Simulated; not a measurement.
The reference is InAs in the zinc blende structure (space group F-43m, No. 216; a = 6.1863 Å). Axes: x, y, z lie along the cube axes.

Method: Kohn–Sham DFT with the PBE functional, run with PAW and 420 eV plane waves, no spin-orbit coupling.

Before the change:

* **Pressure**: 0.0 GPa

Perturbation: tensor shear ε_xy = +2.00 % (engineering shear γ = 0.0400); the atoms relax in the strained cell.

Estimate the effect on the energy relative to the base.

The energy grows by 4.9 meV/atom.

What does the calculation give for the valley order after the change?

The valley order (the lowest conduction-band minima on the path, energy above the VBM, named in the base's zone) comes out as Γ 0.02 eV; L along [1-1-1] 0.56 eV; L along [111] 0.87 eV; X along [001] 1.41 eV.

What does the calculation give for the pressure after the change?

The pressure (mean of the normal stresses, compression positive) remains 0.0 GPa.

What does the calculation give for the largest internal atomic displacement after the change?

The largest internal atomic displacement comes out as 0.019 Å.

Stability against distortions was not tested. The final runs are not spin-polarised.
